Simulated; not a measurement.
## A computed series for CdS: response to strain

Base system: CdS in the zinc blende structure (space group F-43m, No. 216; a = 5.757 Å). Axes: x, y, z lie along the cube axes.

Strains are applied to the cell and any free atomic positions relax; under biaxial strain the out-of-plane vector relaxes too.

Computed with LDA, spin-orbit coupling left out.

Candidates:
(a) biaxial strain +3.00 %, plane normal [001], relaxed out of plane
(b) biaxial strain +1.00 %, plane normal [001], relaxed out of plane
(c) biaxial strain +2.50 %, plane normal [001], relaxed out of plane
(d) biaxial strain +1.50 %, plane normal [001], relaxed out of plane

Notes on the quantities. energy relative to the base: free energy F.

### Question
Order them by energy relative to the base, lowest first.

### Answer
(b) biaxial strain +1.00 %, plane normal [001], relaxed out of plane (+0.7 meV/atom), (d) biaxial strain +1.50 %, plane normal [001], relaxed out of plane (+1.7 meV/atom), (c) biaxial strain +2.50 %, plane normal [001], relaxed out of plane (+4.5 meV/atom), (a) biaxial strain +3.00 %, plane normal [001], relaxed out of plane (+6.4 meV/atom)

Stability against distortions was not tested.
